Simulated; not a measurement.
## AlAs, response to strain

Take AlAs in the zinc blende structure (space group F-43m, No. 216; a = 5.728 Å) as the base. Axes: x, y, z lie along the cube axes.

Strains are applied to the cell and any free atomic positions relax; under biaxial strain the out-of-plane vector relaxes too.

Method: PBE (plane waves to 420 eV, PAW, no spin-orbit coupling), earlier PAW set.

Candidates:
(a) biaxial strain −4.02 %, plane normal [001], relaxed out of plane
(b) biaxial strain −4.90 %, plane normal [001], relaxed out of plane
(c) tensor shear ε_xz = +0.79 %
(d) isotropic strain +2.38 %
(e) strain tensor (xx, yy, zz, yz, xz, xy) = (+1.63, +2.45, +0.69, −0.32, +1.10, +1.36) %

Notes on the quantities. energy relative to the base: free energy F.

Task: Order them by energy relative to the base, lowest first.

Result: (c) tensor shear ε_xz = +0.79 % (+0.9 meV/atom), (e) strain tensor (xx, yy, zz, yz, xz, xy) = (+1.63, +2.45, +0.69, −0.32, +1.10, +1.36) % (+16 meV/atom), (d) isotropic strain +2.38 % (+23 meV/atom), (a) biaxial strain −4.02 %, plane normal [001], relaxed out of plane (+27 meV/atom), (b) biaxial strain −4.90 %, plane normal [001], relaxed out of plane (+42 meV/atom)

No phonon test of stability was made.

The program is a quantum-chemistry and plane-wave code.
